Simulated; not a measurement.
A structure of InSe on InSe on InSe (facing atoms over hollows or bridges) off equilibrium:

```xyz
12
Lattice="4.0291 0.0000 0.0000 -2.0145 3.4893 0.0000 0.0000 0.0000 40.3400" Properties=species:S:1:pos:R:3 pbc="T T T"
Se     2.0145     1.1631     9.0000
In     0.0000     2.3262    10.2800
In     0.0000     2.3262    13.1000
Se     2.0145     1.1631    14.3800
Se     0.0000     2.3262    17.4800
In     2.0145     1.1631    18.7600
In     2.0145     1.1631    21.5800
Se     0.0000     2.3262    22.8600
Se     2.0145     1.1631    25.9600
In     0.0000     2.3262    27.2400
In     0.0000     2.3262    30.0600
Se     2.0145     1.1631    31.3400
```

The numbers are results of PBE+D3(BJ) (plane waves to 420 eV, PAW), not measurements. Spin–orbit coupling is left out. Its k-point mesh 9×9×1, Fermi–Dirac width 0.01 eV. A dipole correction is on.

Q: What forces act on the atoms (eV/Å, in the order given)?

A: 
```
atom     Fx     Fy      Fz
----  -----  -----  ------
Se1   0.000  0.000  -0.085
In2   0.000  0.000   0.208
In3   0.000  0.000  -0.174
Se4   0.000  0.000   0.082
Se5   0.000  0.000  -0.078
In6   0.000  0.000   0.174
In7   0.000  0.000  -0.173
Se8   0.000  0.000   0.077
Se9   0.000  0.000  -0.083
In10  0.000  0.000   0.175
In11  0.000  0.000  -0.208
Se12  0.000  0.000   0.084
```
